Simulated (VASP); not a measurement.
# Pd: energy against strain

Pd (fcc, Fm-3m, 14.510 Å³/atom at rest, cube axes along x, y and z) under a strain ε along a cube axis (axis z), the other axes held. PBEsol in VASP (plane waves, PAW), 480 eV, 20×20×20 Γ-centred mesh, Methfessel-Paxton smearing 0.10 eV; the cell holds one atom, so there are no internal positions to relax.

Here s stands for strain and y for E less E0.

| strain (%) | E less E0 (meV/atom) |
|---|---|
| -3.00 | ? |
| -1.50 | 2.73 |
| -1.00 | 1.23 |
| -0.50 | 0.32 |
| 0.00 | 0.00 |
| 0.50 | 0.24 |
| 1.00 | 1.03 |
| 1.50 | 2.36 |

Taking a parabola for y over the 7 complete rows: Least squares gives y = -0.002 - 0.1136·s + 1.1319·s². Residuals (row less fit): 0.015, -0.013, -0.018, 0.002, 0.016, 0.014, -0.014; standard error 0.018 (degrees of freedom: 4). Twice the quadratic coefficient over the volume, 2 × 1.1319 meV × 10⁴ × 0.1602 / 14.510 Å³, is the elastic constant C11 = 250 ± 1.8 GPa.

Question: Predict the withheld y at s = -3.00 from the fit, and compare with the calculation.

Answer: y = -0.002 - 0.1136 × (-3.0) + 1.1319 × (-3.0)² = 10.526 meV/atom. The calculation gives 11.00 meV/atom, 0.474 meV/atom above the prediction (4.3 % of the range of y in the table). The row lies outside the fitted rows, so this is an extrapolation. From the scatter of the fitted rows alone, a prediction at this place has a standard error of 0.071 meV/atom, so the miss is 6.7 times that.

One order more, fitted to all 13 runs of the series, follows each within 0.01, so the miss is the next term of a smooth law. In a metal these values are sensitive to mesh and smearing; energies are taken to zero smearing, stresses follow the free energy. Rows are the converged runs of the series near zero and its far end; series whose fitted rows scatter by over a few per cent of the range, as at a crossing or softening among them, aren't shown in this form. Most that stay on the fit to the last digits aren't either.
